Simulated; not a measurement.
Base system: Al (space group P6_3/mmc, No. 194; a cell from a computed database, its experimental status unchecked; relaxed with 0.1 eV smearing).

```xyz
4
Lattice="2.8361 0.0000 0.0000 -1.4180 2.4561 0.0000 0.0000 0.0000 9.3291" Properties=species:S:1:pos:R:3 pbc="T T T"
Al     0.0000     0.0000     0.0000
Al     0.0000     0.0000     4.6645
Al     0.0000     1.6374     2.3323
Al     1.4180     0.8187     6.9968
```

Cartesian axes are those of the cell as printed.

Method: DFT with PBEsol, PAW potentials and a 420 eV plane-wave cutoff, without spin-orbit coupling. The Γ-centred k-mesh is 23×23×6 for the base and 23×23×7 for the strained cell. The cell shape is sensitive to such settings: with a 19×19×5 mesh and 0.05 eV smearing, the unstrained cell relaxes to a height of 9.369 Å instead of 9.329 Å, a shift as large as the strains here, so the small changes below are approximate.

For the base:

- Pressure: 0.0 GPa

Perturbation: compressive biaxial strain of 0.36 % in the plane normal to [001], as in epitaxy on a mismatched substrate; the out-of-plane cell vector and the atoms relax.

Problem. What does the calculation give for the out-of-plane strain after the change?

Solution. The out-of-plane strain amounts to +0.37 %.

Problem. Predict the new pressure.

Solution. The pressure (mean of the normal stresses, compression positive) goes from zero to 0.3 GPa.

Whether these cells are dynamically stable was not tested. This is not the structure that Al has at room temperature and ambient pressure.
